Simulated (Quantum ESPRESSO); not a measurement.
Quantum ESPRESSO run on CsI (Pm-3m, 2 atoms in the cell): self-consistent single point.

Computed with PBE, PSlibrary ultrasoft (PBE) pseudopotentials (plane waves; Quantum ESPRESSO).

```
CELL_PARAMETERS angstrom
      4.62509     0.00000     0.00000
      0.00000     4.62509     0.00000
      0.00000     0.00000     4.62509
ATOMIC_POSITIONS crystal
  Cs 0.00000 0.00000 0.00000
  I  0.50000 0.50000 0.50000
```

Reference input (self-consistent single point, DFT, PBE, plane waves, PSlibrary ultrasoft (PBE) pseudopotentials): ecutwfc = 40 Ry; ecutrho = 280 Ry; occupations = smearing; smearing = fermi-dirac; degauss = 0.0036749 Ry; potentials = {Cs: Cs.pbe-spn-rrkjus_psl.1.0.0.UPF, I: I.pbe-n-rrkjus_psl.1.0.0.UPF}; K_POINTS = automatic 4 4 4 0 0 0; conv_thr = 1e-11 Ry; mixing_beta = 0.7. This run's input differs from it in these lines:

```diff
@@ -20,3 +20,3 @@
 &ELECTRONS
-   conv_thr = 1.0e-11
+   conv_thr = 7.3e-04
    mixing_beta = 0.7
```

The program printed (abridged):

```
     Self-consistent Calculation

     iteration #  1     ecut=    40.00 Ry     beta= 0.70

     Threshold (ethr) on eigenvalues was too large:
     Diagonalizing with lowered threshold

     total energy              =     -87.65135345 Ry
     estimated scf accuracy    <       0.03320645 Ry

     iteration #  2     ecut=    40.00 Ry     beta= 0.70

     total energy              =     -87.66170300 Ry
     estimated scf accuracy    <       0.00557747 Ry

     iteration #  3     ecut=    40.00 Ry     beta= 0.70
     c_bands:  2 eigenvalues not converged
     End of self-consistent calculation

     the Fermi energy is     4.7052 ev

!    total energy              =     -87.66279088 Ry
     estimated scf accuracy    <       0.00025350 Ry
     smearing contrib. (-TS)   =       0.00000000 Ry
     internal energy E=F+TS    =     -87.66279088 Ry

     convergence has been achieved in   3 iterations

     Forces acting on atoms (cartesian axes, Ry/au):

     atom    1 type  1   force =     0.00000000    0.00000000    0.00000000
     atom    2 type  2   force =     0.00000000    0.00000000    0.00000000

     Total force =     0.000000     Total SCF correction =     0.000000

          total   stress  (Ry/bohr**3)                   (kbar)     P=       -2.70
  -0.00001834   0.00000000   0.00000000           -2.70        0.00        0.00
   0.00000000  -0.00001834   0.00000000            0.00       -2.70        0.00
   0.00000000   0.00000000  -0.00001834            0.00        0.00       -2.70

   JOB DONE.
```

The run converged in 3 iterations. Against the reference run the free energy goes up by 1.6 meV/atom, the pressure goes from 0.26 to -0.27 GPa and the gap on the mesh goes from 3.763 to 3.721 eV.

The starting cell comes from a database of computed structures (which also holds hypothetical and non-ambient phases and stackings), without a prior relaxation at this level. Its lattice was rescaled by a random factor within 2.5 % of one. Spin-orbit coupling is off.
